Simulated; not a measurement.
Base system: AlAs in the zinc blende structure (space group F-43m, No. 216; a = 5.7284 Å). Axes: x, y, z lie along the cube axes.

Level of theory: PBE, without spin-orbit coupling.

Free-standing slabs (2 atom(s) a layer) normal to [110] with 15 Å of vacuum; in-plane cell held at bulk.

One change was made to it. Results:

| quantity | base | after |
|---|---|---|
| valence-band top at Γ (three highest levels, from the VBM) | 0.00, 0.00, 0.00 eV | 0.00, -0.18, -0.26 eV |
| gap character | – | indirect, Γ → X |
| band gap | 1.50 eV | 1.06 eV |

### Question
What was done to the base?
A. 6 layers
B. 3 layers
C. 2 layers

### Answer
A, 6 layers. For comparison, the band gap in the other runs: 2 layers gives 1.94 eV; 3 layers gives 0.35 eV.

Stability against distortions was not tested. Labels are those of the standard path for the cell's own space group.
